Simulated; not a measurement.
## 1T (CdI2-type) MgBr2

Computed with r²SCAN (PAW).

Settings: plane-wave cutoff 500 eV, 12×12×6 k mesh (along the axes of the cell as run), gaussian smearing 0.02 eV, scalar-relativistic PAW data made under PBE.

Cell (relaxed at this level):

```
CELL_PARAMETERS angstrom
      1.92612    -3.33614     0.00000
      1.92612     3.33614     0.00000
      0.00000     0.00000     6.52678
ATOMIC_POSITIONS crystal
  Mg 0.00000 0.00000 0.00000
  Br 0.33333 0.66667 0.22931
  Br 0.66667 0.33333 0.77069
```

```json
{
 "band_gap": "5.27 eV (on the SCF k mesh)"
}
```

Note: the cell comes from a level without a dispersion term, which matters for the spacing of layers, chains or molecules; the volume lies 7 % above that of the published cell; the cell has widely spaced layers and the level no dispersion term, so their spacing and the moduli can rest on weak binding.

Spin–orbit coupling is not included.

The program is an electronic-structure code.
